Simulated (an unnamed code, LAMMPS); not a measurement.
**Random Si-Ge alloy, 4x4x4 cubic cells, lattice parameter by Vegard's rule**

Cell 22.20 × 22.20 × 22.20 Å, Si371Ge141, 512 atoms. Prepared with Tersoff's 1989 multicomponent potential (SiCGe.tersoff) in LAMMPS: minimisation. 

That structure was relaxed on in the same fixed cell with the unnamed code with PBE, support functions at accuracy medium on the grid of 370 eV. Basis: localised support functions (accuracy medium) on a full density matrix. k-points: zone centre alone; occupations: Fermi-Dirac, 0.020 eV; spin polarisation not allowed. No spin-orbit coupling.

**Question.** What does DFT change in the classical structure?

**Answer.** The energy falls by 0.4 meV an atom over 2 steps; atoms move by 0.012 Å root mean square, 0.03 Å at most.
```csv
quantity,classical minimum,after DFT steps
4-fold atoms (%),100.0,100.0
spread of bond angles (°),0.9,1.1
```
